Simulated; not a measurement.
ZnSe under load (space group Imm2), PBEsol with spin-orbit coupling, rigid bands. Condition of this run: uniaxial stress along [110] of 2 GPa (compression positive) (the target of the relaxation). Band gap 1.07 eV, N_c = 7.64e17 cm⁻³ and N_v = 8.75e18 cm⁻³ at 300 K, conductivity masses along z (a = (-0.03, 2.78, 2.86) Å; b = (2.78, -0.03, 2.86) Å; c = (2.75, 2.75, 0.00) Å) of 0.104 mₑ (electrons) and 0.689 mₑ (holes). Take k_BT = 0.02585 eV.

Task: What built-in voltage has an abrupt junction with N_A = 1e17 and N_D = 1e17 cm⁻³, all dopants ionised?

Result: V_bi = E_g/e − (k_BT/e) ln(N_c N_v/(N_A N_D)) = 1.07 − 0.02585 × 6.51 = 0.90 V, for the computed gap.

Task: A film of it is 8 nm thick, with its normal along the direction named. Estimate the confinement energies in an infinite well.

Result: ħ²π²/(2m t²) = 0.376 eV·nm²/(m/mₑ × t²) gives 56.5 meV for electrons and 8.53 meV for holes, so the gap would widen to about 1.14 eV. Finite barriers and nonparabolic bands lower this, and with several valleys or bands the heaviest mass along the normal sets the lowest level, not this average.

Task: Find the intrinsic carrier density and the intrinsic Fermi level.

Result: n_i = √(N_c N_v) exp(−E_g/2k_BT) = 2.59e18 × exp(−20.69) = 2.7e9 cm⁻³. The level lies (k_BT/2) ln(N_v/N_c) = 32 meV from mid-gap (positive towards the conduction band). Each 0.1 eV added to the gap lowers n_i by a factor of 6.9.

Rigid bands with the computed gap; masses take one relaxation time for all states.
